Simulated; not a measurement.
Formation energy of the bound charge states of Al vacancy + O vacancy in corundum (start: the Al site; O 1.99 Å away; 120-site cell, 2×2×2 Γ-centred sampling) against the Fermi level, Al-rich (Δμ(Al) = 0.00 eV, Δμ(O) = -4.96 eV; only phases computed here count, gases as isolated molecules at 0 K). Method: PBE, PAW (plane waves to 420 eV).

Details: 120-site cell; 2×2×2 Γ-centred k-points; host gap 5.85 eV; only charges +1, 0 and −1 were run, so more negative ones may lie lower high in the gap; charged states image-corrected; energies good to tenths of an eV; flagged in the runs: a host whose relaxation on this sampling wasn't shown to rest.

```json
[
 {"E_F − E_VBM (eV)": "0.00", "q = +1": "7.11", "q = 0": "7.50", "q = −1": "8.47"},
 {"E_F − E_VBM (eV)": "0.73", "q = +1": "7.84", "q = 0": "7.50", "q = −1": "7.74"},
 {"E_F − E_VBM (eV)": "1.46", "q = +1": "8.58", "q = 0": "7.50", "q = −1": "7.01"},
 {"E_F − E_VBM (eV)": "2.19", "q = +1": "9.31", "q = 0": "7.50", "q = −1": "6.28"},
 {"E_F − E_VBM (eV)": "2.92", "q = +1": "10.04", "q = 0": "7.50", "q = −1": "5.55"},
 {"E_F − E_VBM (eV)": "3.66", "q = +1": "10.77", "q = 0": "7.50", "q = −1": "4.82"},
 {"E_F − E_VBM (eV)": "4.39", "q = +1": "11.50", "q = 0": "7.50", "q = −1": "4.09"},
 {"E_F − E_VBM (eV)": "5.12", "q = +1": "12.23", "q = 0": "7.50", "q = −1": "3.35"},
 {"E_F − E_VBM (eV)": "5.85", "q = +1": "12.96", "q = 0": "7.50", "q = −1": "2.62"}
]
```

Crossings of the lowest lines: (+1/0) at 0.38 eV; (0/−1) at 0.98 eV.
